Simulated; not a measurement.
**V3Ge under a change: biaxial strain −0.99 %, plane normal [110], relaxed out of plane**

Consider V$_{3}$Ge in the A15 (Cr3Si type) structure (space group Pm-3n, No. 223; a = 4.7045 Å). Axes: x, y, z lie along the cube axes.

It is then changed as follows: compressive biaxial strain of 0.99 % in the plane normal to [110], as in epitaxy on a mismatched substrate; the out-of-plane cell vector and the atoms relax.

Calculations: PBEsol (PAW; 420 eV plane waves; spin-orbit coupling left out). Settings: 10×10×10 k-points, 0.05 eV Fermi–Dirac smearing.

The volume per atom shrinks by 0.11 Å³, from 13.02 Å³ to 12.91 Å³ and the space group goes from Pm-3n (No. 223) to Cccm (No. 66). The shortest interatomic distance drops by 0.024 Å to 2.328 Å and the energy increases by 1.9 meV/atom. The pressure (mean of the normal stresses, compression positive) goes from zero to 1.7 GPa and the band gap stays zero. The out-of-plane strain is +1.16 % (rough) and the mean in-plane stress (compression positive) amounts to +2.6 GPa (rough).

Without a gap, meshes like the base's 10×10×10 leave anisotropic stresses uncertain by several tenths of a GPa, and small strain energies with them. No phonon test of stability was made. Starting moments died away, wholly or in part, for the base; another magnetic solution may exist. The final runs are not spin-polarised.
